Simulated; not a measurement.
For cubic perovskite BaLiF3, PBEsol+SOC (plane waves, PAW) gives:

```
Property                          Result
------------------------------  --------
equilibrium lattice constant a   3.959 Å
bulk modulus                    78.2 GPa
band gap                         6.57 eV
```

Task: What does r²SCAN (PAW) give for the same quantities?

Result: 
- lattice constant a: 3.981 Å (grows by 0.6 %)
- bulk modulus: 80.0 GPa (grows by 2.3 %)
- band gap: 7.40 eV (goes up by 0.83 eV)

Changes are worked out from the printed values.

Unless a cell is named, each level is at its own relaxed cell (PBEsol+SOC 12.41, r²SCAN 12.62 Å³/atom).

Levels without +SOC have no spin–orbit coupling; where heavier elements are present it shifts gaps, mostly down, and can invert bands. Density-functional gaps are differences of (generalised) Kohn–Sham levels.

Caveats: the relaxation could not lower the start's symmetry, so the cell can be a saddle point above a distorted one (PBEsol+SOC, r²SCAN). The program's density-functional and Hartree–Fock values are scalar-relativistic unless marked +SOC, with PAW data made under PBE.
